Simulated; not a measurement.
TaSe2 (P6₃/mmc, No. 194; undistorted form, which takes a superstructure on cooling) was calculated with PBE-D4 (PAW).

Numerical settings: plane-wave cutoff 500 eV, scalar-relativistic PAW data made under PBE.

Computed at the level's own relaxed cell.

Problem. Give the computed volume per atom, equilibrium lattice constant a and c axis length.

Solution. 
volume per atom: 21.44 Å³/atom
equilibrium lattice constant a: 3.435 Å
c axis length: 12.585 Å

Spin–orbit coupling is not included.
